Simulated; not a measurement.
Start of a relaxation of (Si,Sn) alloy cell SnSi3 (diamond start), prepared with a machine-learned potential:

```
CELL_PARAMETERS angstrom
      0.00361     5.76593     5.77473
      5.76593     0.00361     5.77473
      5.76953     5.76953     0.00000
ATOMIC_POSITIONS crystal
  Si 0.99836 0.99836 0.00164
  Si 0.01779 0.01779 0.48221
  Si 0.99596 0.48958 0.02498
  Si 0.99596 0.48958 0.48948
  Si 0.48958 0.99596 0.02498
  Si 0.48958 0.99596 0.48948
  Sn 0.49557 0.49557 0.00443
  Sn 0.51643 0.51643 0.48357
  Si 0.12454 0.12454 0.12497
  Si 0.12454 0.12454 0.62594
  Si 0.10351 0.63474 0.13088
  Sn 0.09669 0.63106 0.63612
  Si 0.63474 0.10351 0.13088
  Sn 0.63106 0.09669 0.63612
  Si 0.64284 0.64284 0.09889
  Si 0.64284 0.64284 0.61542
```

Computed with PBE (plane waves to 420 eV, PAW). No spin–orbit coupling. Its k-point mesh 4×4×4, Fermi–Dirac width 0.01 eV.

Held fixed: nothing of the cell; free forces relaxed under 0.03 eV/Å.

What does it relax into, and how much energy is released?

The energy falls by 0.237 eV, and the end has space group Imm2, which the start had and the run cannot lower.

```
CELL_PARAMETERS angstrom
      0.02154     5.75293     5.78496
      5.75293     0.02154     5.78496
      5.77447     5.77447     0.00000
ATOMIC_POSITIONS crystal
  Si 0.99799 0.99799 0.00201
  Si 0.01276 0.01276 0.48724
  Si 0.99477 0.49462 0.01829
  Si 0.99477 0.49462 0.49233
  Si 0.49462 0.99477 0.01829
  Si 0.49462 0.99477 0.49233
  Sn 0.49949 0.49949 0.00051
  Sn 0.51370 0.51370 0.48630
  Si 0.12406 0.12406 0.12813
  Si 0.12406 0.12406 0.62375
  Si 0.10582 0.63026 0.13196
  Sn 0.10727 0.62913 0.63180
  Si 0.63026 0.10582 0.13196
  Sn 0.62913 0.10727 0.63180
  Si 0.63834 0.63834 0.11027
  Si 0.63834 0.63834 0.61304
```
